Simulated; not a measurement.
S on the F site in rock-salt LiF: one set of geometries, relaxed with PBE, evaluated (PAW, plane waves to 420 eV, 500 eV under r2SCAN) with PBE, r2SCAN.

Cell and caveats: 64-site cell; 2×2×2 shifted k-points; start: the F site; charged states image-corrected; finite-size errors of tenths of an eV; flagged in the runs: a doubtful potential alignment.

```json
[
 {"quantity": "host gap (eV)", "PBE": "8.83", "r2SCAN": "___"},
 {"quantity": "ε(+1/0) above the VBM (eV)", "PBE": "2.14", "r2SCAN": "___"},
 {"quantity": "ε(0/−1) above the VBM (eV)", "PBE": "3.45", "r2SCAN": "___"},
 {"quantity": "neutral formation energy against F2 molecule in a box, S8 molecule in a box (eV)", "PBE": "7.44", "r2SCAN": "___"},
 {"quantity": "largest moment on one atom at charge 0 (μB)", "PBE": "0.47", "r2SCAN": "___"}
]
```

### Question
Given the lower rungs, what does r2SCAN give?

### Answer

- host gap (eV), r2SCAN: 9.79
- ε(+1/0) above the VBM (eV), r2SCAN: 2.36
- ε(0/−1) above the VBM (eV), r2SCAN: 3.94
- neutral formation energy against F2 molecule in a box, S8 molecule in a box (eV), r2SCAN: 7.35
- largest moment on one atom at charge 0 (μB), r2SCAN: 0.49

The program is a first-principles code.
